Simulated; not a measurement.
# Sensitivity of a calculation on the (001) slab of Yb3In3Ge2Au (cut from a parent of space group no. 189; 18 atoms in the cell) to its settings

```xyz
18
Lattice="7.3153 0.0000 0.0000 -3.6576 6.3352 0.0000 0.0000 0.0000 20.6315" Properties=species:S:1:pos:R:3 pbc="T T T"
Yb     3.0702     0.0000     7.0000
Yb     2.1225     3.6763     7.0000
Yb    -1.5351     2.6589     7.0000
Yb     3.0702     0.0000    11.4210
Yb     2.1225     3.6763    11.4210
Yb    -1.5351     2.6589    11.4210
In     5.4953     0.0000     9.2105
In     0.9100     1.5762     9.2105
In    -2.7476     4.7590     9.2105
In     5.4953     0.0000    13.6315
In     0.9100     1.5762    13.6315
In    -2.7476     4.7590    13.6315
Ge     0.0000     4.2235     9.2105
Ge     3.6577     2.1117     9.2105
Ge     0.0000     4.2235    13.6315
Ge     3.6577     2.1117    13.6315
Au     0.0000     0.0000     7.0000
Au     0.0000     0.0000    11.4210
```
Moments meant for the start (each program seeds them in its own way; μB, in the order of the atoms Yb Yb Yb Yb Yb Yb In In In In In In Ge Ge Ge Ge Au Au): 1.0 1.0 1.0 1.0 1.0 1.0 0.0 0.0 0.0 0.0 0.0 0.0 0.0 0.0 0.0 0.0 0.0 0.0.

Base run A: PBEsol, default PAW files made with PBE, self-consistent single point.

Its settings: basis.ecutwfc = 420 eV; kpoints.mp_grid.grid = 2 2 1; hamiltonian.xc = pbesol; hamiltonian.pseudopotentials = {kind: paw} (the program's default PAW files); magnetization.spin_polarized = true; scf.occupations.method = methfessel_paxton; scf.occupations.width = 0.05 eV.

The starting cell comes from a database of published, mostly measured structures (it also holds non-ambient and calculated ones), without a prior relaxation at this level. The slab is cut from that crystal, and its faces are unrelaxed. Run A ended with a small net moment, far below the one set at the start, and this need not be the lowest state.

ΔF is the free energy per atom less that of run A. 

These are the values that this program gave, and no reference: magnetic slabs can end in a higher state.

Run A gave: largest force (eV/Å) 0.384; size of the net moment (μB/atom) 0.06; k-points 2.

Runs:
- B: scf.occupations.width: 0.05 eV → 0.025 eV
- C: crystal.symmetry.detect: default → false
- D: larger parallel starting moments (Yb: 1.0 μB → 1.5 μB)
- E: scf.occupations.method: methfessel_paxton → fermi_dirac; scf.occupations.width: 0.05 eV → 0.2 eV
- F: vacuum of 12 angstrom (first run: 14 Å); efield.axis: default → 3; efield.dipole_correction: default → true
- G: scf.mixing.algorithm: default (the program chose MSR1) → anderson; scf.mixing.ndim: default → 20
- H: scf.algorithm: default → direct_min
- I: scf.lower_state_search: default → standard

Question: What does run E change against A?

Answer: The free energy drops by 79.3 meV/atom, the largest force goes from 0.384 to 0.405 eV/Å and the size of the net moment goes from 0.06 to 0.00 μB/atom.

| run | ΔF (meV/atom) | largest force (eV/Å) | size of the net moment (μB/atom) | k-points |
|---|---|---|---|---|
| A | 0.00 | 0.384 | 0.06 | 2 |
| B | 0.06 | 0.388 | 0.06 | 2 |
| C | 0.00 | 0.384 | 0.06 | 4 |
| D | 0.00 | 0.384 | 0.06 | 2 |
| E | -79.3 | 0.405 | 0.00 | 2 |
| F | 0.97 | 0.384 | 0.06 | 2 |
| G | 0.00 | 0.384 | 0.06 | 2 |
| H | 0.00 | 0.384 | 0.06 | 2 |
| I | 0.00 | 0.384 | 0.06 | 2 |

Keys are those of the program.
